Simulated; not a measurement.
**How the band gap of GaS (P6₃/mmc, No. 194, 8 atoms in the cell; start mp-556742) moves with the method**

No measured value is used here. The layers are stacked with Ga directly above Ga of the next layer; this is not the stacking of the measured β-GaS, which has the same space group and number of atoms.

```tsv
level (code)	value (eV)
dielectric-dependent PBEsol hybrid	2.79 (indirect)
HSE06	___
PBE0	3.40 (indirect)
```

Question: Some entries are withheld; supply them.

Answer: 
- HSE06, value (eV): 2.70 (indirect)

Computed values are for a static lattice. Levels without +SOC have no spin–orbit coupling; where heavier elements are present it shifts gaps, mostly down, and can invert bands.  The dielectric-dependent PBEsol hybrid took an exact-exchange fraction of 0.162 (1/ε∞ as computed). Values are at the PBEsol cell. The program's density-functional and Hartree–Fock values are scalar-relativistic unless marked +SOC, with PAW data made under PBE.

A start named mp-… is a Materials Project structure, which need not be a measured phase.
